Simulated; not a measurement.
SiF4 (I-43m, No. 217), treated with PBEsol (PAW).

Settings: plane-wave cutoff 520 eV, 10×10×10 k mesh, Fermi–Dirac smearing 0.01 eV, scalar-relativistic PAW data made under PBE.

Computed at the level's own relaxed cell.

```
CELL_PARAMETERS angstrom
     -2.83202     2.83202     2.83202
      2.83202    -2.83202     2.83202
      2.83202     2.83202    -2.83202
ATOMIC_POSITIONS crystal
  Si 0.00000 0.00000 0.00000
  F  0.68001 0.68001 0.68001
  F  0.00000 0.00000 0.31999
  F  0.00000 0.31999 0.00000
  F  0.31999 0.00000 0.00000
```

Q: List the 17 lowest band energies at Γ above −25 eV (eV, relative to the valence band maximum), grouping those that round alike.

A: At Γ: -21.20, -20.16 (×3), -4.65, -3.11 (×3), -1.12 (×2), -0.88 (×3), -0.39 (×3), 7.91.

Note: the relaxation could not lower the start's symmetry, so the cell can be a saddle point above a distorted one.

The program is an electronic-structure code.
